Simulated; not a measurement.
A computed series for GaSe: response to strain

Take GaSe in the beta-GaS type structure (space group P6_3/mmc, No. 194; a = 3.7694 Å, c = 15.9642 Å; layered, stacked along the Cartesian z axis) as the base. Axes: x lies along a and z along c of the hexagonal cell.

Strains are applied to the cell and any free atomic positions relax; under biaxial strain the out-of-plane vector relaxes too.

Computed with an electronic-structure code, PBE-D3(BJ), PAW, cutoff 420 eV, scalar-relativistic without spin-orbit coupling, earlier PAW set.

Candidates:
(a) isotropic strain +3.27 %
(b) isotropic strain −0.94 %
(c) uniaxial strain ε_yy = −0.83 %
(d) biaxial strain +1.48 %, plane normal [001], relaxed out of plane
(e) biaxial strain −0.88 %, plane normal [001], relaxed out of plane

Base values:

```
Property    Value
--------  -------
Band gap  0.87 eV
```

**Question.** Order them by band gap, highest first.

**Answer.** (e) biaxial strain −0.88 %, plane normal [001], relaxed out of plane (1.07 eV), (b) isotropic strain −0.94 % (0.99 eV), (c) uniaxial strain ε_yy = −0.83 % (0.95 eV), (d) biaxial strain +1.48 %, plane normal [001], relaxed out of plane (0.53 eV), (a) isotropic strain +3.27 % (0.49 eV)

No phonon test of stability was made.
